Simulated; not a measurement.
This concerns the strain energy of SiC, cell A over cell B. The value is E(A) − E(B), in meV per atom.

A: SiC (2H, wurtzite, P6₃mc), 4 atoms in the cell, strained: lattice held at the given values, k-point mesh 11×11×6 on the run's own vectors.
```yaml
crystal:
  lattice:
    - [3.19645, 0.00000, 0.00000]
    - [-1.59823, 2.76821, 0.00000]
    - [0.00000, 0.00000, 4.94435]
  atoms:
    - { symbol: Si, position: [0.33333, 0.66667, 0.49650] }
    - { symbol: Si, position: [0.66667, 0.33333, 0.99650] }
    - { symbol: C, position: [0.33333, 0.66667, 0.87850] }
    - { symbol: C, position: [0.66667, 0.33333, 0.37850] }
```

B: SiC (2H, wurtzite, P6₃mc), 4 atoms in the cell, strained: lattice held at the given values, k-point mesh 11×11×6 on the run's own vectors.
```xyz
4
Lattice="3.0735 0.0000 0.0000 -1.5368 2.6617 0.0000 0.0000 0.0000 5.0453" Properties=species:S:1:pos:R:3 pbc="T T T"
Si     0.0000     1.7745     2.5206
Si     1.5368     0.8872     5.0432
C      0.0000     1.7745     4.4166
C      1.5368     0.8872     1.8940
```

Computed with an electronic-structure code (plane waves, PAW), its PAW set soft_1, cutoff 420 eV, 500 eV for r2SCAN. The structures are at rest with PBE, within the held lattices; other levels are single points on them. HSE06 runs on coarser k-point meshes, mended by the PBE difference between the two meshes. Neutral cells; Fermi-Dirac smearing of at most 0.05 eV in the solids, energies taken to zero width. The lattices are those relaxed with PBE or held as stated, so at other levels the solids can be strained, which adds to the spread. A dispersion term (D3(BJ), or D4 for r2SCAN) was computed beside these levels and is taken off wherever the name lacks it. No zero-point or thermal terms. No phonons were computed, so the higher form may be unstable once its symmetry is let go.

Problem. What value does HSE06 give?

Solution. 65 meV/atom for A less B, so SiC (2H, wurtzite, P6₃mc) (B) lies lower.

Problem. List the value at the remaining levels and say how far they part.

Solution. 
```json
[
 {"Functional": "PBE", "value (meV/atom)": "45", "less HSE06": "-20"},
 {"Functional": "r2SCAN", "value (meV/atom)": "61", "less HSE06": "-4"}
]
```

The levels shown span 20 meV/atom, from PBE (45) to HSE06 (65).

The program is a first-principles code.
